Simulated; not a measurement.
CsI (Pm-3m): electron mass 0.281 mₑ, hole mass 1.49 mₑ, dielectric constants ε∞ = 3.71 and ε₀ = 7.00, effective LO phonon energy 11.7 meV (band masses from PBEsol with spin-orbit coupling, rigid bands run with cell and atoms relaxed with PBEsol; dielectric constants and zone-centre modes from LDA on its own relaxed cell).

Estimate a shallow donor's binding energy, its radius and the Mott density in the hydrogenic model.

E_d = 13.606 eV × m/ε₀² = 78.0 meV and a = 0.0529 nm × ε₀/m = 1.32 nm; n^(1/3) a = 0.26 gives 7.7e18 cm⁻³. The orbit is only a few bonds wide, so central-cell and polaron corrections will be large.

Bracket the exciton binding energy.

The reduced mass is 0.236 mₑ, which gives 65.6 meV with ε₀ and 234 meV with ε∞. Both lie over the phonon energy, so the ions can't follow and ε∞ is the better guide.

Isotropic masses (harmonic means over directions) and a parabolic band; the masses carry the functional's gap error.
